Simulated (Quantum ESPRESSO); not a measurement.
**Convergence series on the (001) slab of MoSi2 (cut from a parent of space group no. 139; 6 atoms in the cell)**

```xyz
6
Lattice="3.2100 0.0000 0.0000 0.0000 3.2100 0.0000 0.0000 0.0000 16.5547" Properties=species:S:1:pos:R:3 pbc="T T T"
Si     1.6158     1.5819     4.9586
Si    -0.1009    -0.0295     6.3306
Si     0.0083    -0.0203     8.9973
Si     1.6316     1.5947    10.2252
Mo     0.0534     0.0279    11.5678
Mo     1.6067     1.6602     7.6239
```

Method: PBE, PSlibrary PAW (PBE) pseudopotentials (plane waves; Quantum ESPRESSO).

The starting cell has typed, rounded lattice constants, without a prior relaxation at this level. The slab is cut from that crystal, and its faces are unrelaxed. Its atoms were displaced at random. Spin polarisation is off. The two faces of this cut differ, and no dipole correction was used. In the base run, forces exceed 1 eV/Å.

Held fixed: ecutwfc = 55 Ry; ecutrho = 330 Ry; occupations = smearing; smearing = marzari-vanderbilt; degauss = 0.019992 Ry; potentials = {Si: Si.pbe-n-kjpaw_psl.1.0.0.UPF, Mo: Mo.pbe-spn-kjpaw_psl.1.0.0.UPF}; conv_thr = 1e-09 Ry; mixing_beta = 0.2.

ΔF is the free energy per atom less that of the last row (automatic 16 16 1 0 0 0).

| K_POINTS | ΔF (meV/atom) | largest force (eV/Å) | k-points | plane waves |
|---|---|---|---|---|
| automatic 1 1 1 0 0 0 | 1756.3 | 4.115 | 1 | 7881 |
| automatic 2 2 1 0 0 0 | 24.3 | 2.777 | 4 | 7980 |
| automatic 3 3 1 0 0 0 | 67.2 | 2.141 | 5 | 7940 |
| automatic 4 4 1 0 0 0 | 7.2 | 1.950 | 10 | 7980 |
| automatic 5 5 1 0 0 0 | -17.3 | 1.691 | 13 | 7950 |
| automatic 6 6 1 0 0 0 | 1.15 | 1.557 | 20 | 7980 |
| automatic 7 7 1 0 0 0 | 3.7 | 1.601 | 25 | 7958 |
| automatic 10 10 1 0 0 0 | 0.87 | 1.585 | 52 | 7980 |
| automatic 11 11 1 0 0 0 | 0.63 | 1.612 | 61 | 7950 |
| automatic 14 14 1 0 0 0 | 0.03 | 1.618 | 100 | 7980 |
| automatic 16 16 1 0 0 0 | 0.00 | 1.608 | 130 | 7980 |

Energy within 10 meV/atom of the last row: from K_POINTS = automatic 6 6 1 0 0 0 on; the one before it is off by 17 meV/atom.
